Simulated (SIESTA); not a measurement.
**One base run on CsGaH4 (Pnma, 24 atoms in the cell) and variants with one or two settings moved**

```
CsGaH4
1.0
   10.40235     0.00000     0.00000
    0.00000     6.22819     0.00000
    0.00000     0.00000     8.27556
Cs Ga H
4 4 16
Direct
  0.68456   0.25000   0.83572
  0.31544   0.75000   0.16428
  0.81544   0.75000   0.33572
  0.18456   0.25000   0.66428
  0.06000   0.25000   0.19632
  0.94000   0.75000   0.80368
  0.44000   0.75000   0.69632
  0.56000   0.25000   0.30368
  0.91640   0.25000   0.12068
  0.08360   0.75000   0.87932
  0.58360   0.75000   0.62068
  0.41640   0.25000   0.37932
  0.17130   0.25000   0.05823
  0.82870   0.75000   0.94177
  0.32870   0.75000   0.55823
  0.67130   0.25000   0.44177
  0.92070   0.96189   0.68888
  0.07930   0.03811   0.31112
  0.57930   0.03811   0.18888
  0.42070   0.96189   0.81112
  0.42070   0.53811   0.81112
  0.57930   0.46189   0.18888
  0.07930   0.46189   0.31112
  0.92070   0.53811   0.68888
```

Base run A: LDA PW92, numerical atomic orbitals DZP, PseudoDojo LDA standard norm-conserving potentials (rewritten from UPF to PSML) in SIESTA, self-consistent single point.

Its settings: XC.functional = LDA; XC.authors = PW92; potentials = PseudoDojo LDA standard; PAO.BasisSize = DZP; PAO.EnergyShift = 0.005 Ry; MeshCutoff = 400 Ry; kgrid.MonkhorstPack = 3 5 4; OccupationFunction = MP; OccupationMPOrder = 0; ElectronicTemperature = 116.05 K; MaxSCFIterations = 150; SCF.Mixer.Method = Pulay; SCF.Mixer.Weight = 0.1; SCF.Mixer.History = 6; SCF.DM.Tolerance = 1.0E-05.

The starting cell comes from a database of computed structures (which also holds hypothetical and non-ambient phases and stackings), without a prior relaxation at this level. Its lattice was rescaled by a random factor within 2.5 % of one. Values carry the incompleteness of an atom-centred basis. The basis of the alkali or alkaline-earth atoms may lack their empty d shell, which can raise the gap.

Run A gave: pressure (GPa) -2.50; largest force (eV/Å) 0.297; gap on the mesh (eV) 4.184.

Runs:
- B: XC.functional: LDA → GGA; XC.authors: PW92 → PBEsol; pseudopotentials: PseudoDojo LDA standard → PseudoDojo PBEsol standard [GGA PBEsol]
- C: XC.functional: LDA → GGA; XC.authors: PW92 → BLYP; pseudopotentials: PseudoDojo LDA standard → PseudoDojo PBE standard [GGA BLYP]

### Question
What does run B change against A?

### Answer
The pressure goes from -2.50 to -1.59 GPa, the largest force goes from 0.297 to 0.244 eV/Å and the gap on the mesh goes from 4.184 to 4.472 eV.

### Question
What does run C change against A?

### Answer
The pressure goes from -2.50 to -0.59 GPa, the largest force goes from 0.297 to 0.255 eV/Å and the gap on the mesh goes from 4.184 to 4.707 eV.

| run | pressure (GPa) | largest force (eV/Å) | gap on the mesh (eV) |
|---|---|---|---|
| A | -2.50 | 0.297 | 4.184 |
| B | -1.59 | 0.244 | 4.472 |
| C | -0.59 | 0.255 | 4.707 |

Left out of this page: 5 runs of the series held back from this collection.
